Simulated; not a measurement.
Starting structure for Li on the 1x1 (111) surface of fcc Pd, one in a 1x1 cell, started at the site 'hollow Pd-Pd-Pd over Pd at depth 4.5 Å'.

```
CELL_PARAMETERS angstrom
      2.78861     0.00000     0.00000
     -1.39431     2.41501     0.00000
      0.00000     0.00000    26.00000
ATOMIC_POSITIONS crystal
  Pd 0.33333 0.66667 0.36893
  Pd 0.66667 0.33333 0.45653
  Pd 0.00000 0.00000 0.54347
  Pd 0.33333 0.66667 0.63107
  Li 0.66667 0.33333 0.71646
```

Method: PBE (plane waves to 420 eV, PAW).

Slab: 5 atoms, 6.8 Å thick at the start under the adsorbate (thin: gaps and levels are the slab's own); k 12x12x1, smearing 0.1 eV, dipole-corrected; 2 atoms held, the rest relaxed; symmetry of the start imposed; no spin, no spin-orbit, no U, no dispersion correction. Held atoms (counted from 1): 1, 2.

Task: Which atoms move most when this structure relaxes, how far, and what energy is gained?

Result: the energy falls by 0.10 eV. At the end it is bonded to 3 Pd. In PBE it is, or lies within 0.03 eV of, the lowest of the starts that converged. Moves over a fifth of the largest (Å, atoms counted from 1):

| atom | Δx | Δy | Δz |
|---|---|---|---|
| Li5 | 0.00 | 0.00 | -0.23 |
| Pd4 | 0.00 | 0.00 | 0.06 |

Path of the relaxation:

```
step  E − E_final (eV)  largest force component (eV/Å)
----  ----------------  ------------------------------
1                0.101                           0.758
2                0.004                           0.195
3                0.000                           0.019
4                0.000                           0.019
```
